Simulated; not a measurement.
A periodic cell of Ta (bcc) whose third vector is tilted, so that it holds one planar fault; atoms relaxed along the normal.

```
CELL_PARAMETERS angstrom
      3.32039     0.00000     0.00000
      0.00000     4.69574     0.00000
      0.27670     0.39131    14.08721
ATOMIC_POSITIONS crystal
  Ta 0.92376 0.92376 0.91492
  Ta 0.42376 0.42376 0.91492
  Ta 0.99291 0.49291 0.08508
  Ta 0.49291 0.99291 0.08508
  Ta 0.97911 0.97911 0.25069
  Ta 0.47911 0.47911 0.25069
  Ta 0.96528 0.46528 0.41665
  Ta 0.46528 0.96528 0.41665
  Ta 0.95139 0.95139 0.58335
  Ta 0.45139 0.45139 0.58335
  Ta 0.93756 0.43756 0.74931
  Ta 0.43756 0.93756 0.74931
```

k-points: Γ-centred 12×9×3 mesh; occupations: Fermi-Dirac, 0.10 eV; spin polarisation not allowed. Spin-orbit coupling is left out.

Q: By how much is the crystal slipped, and what fault energy does PBE give against the unslipped cell?

A: On the {110} plane the upper crystal moved by 2/12 of 1/2<111>, a shift of (0.28, 0.39) Å; the fault energy is 251 mJ/m² at the held height of the stack.
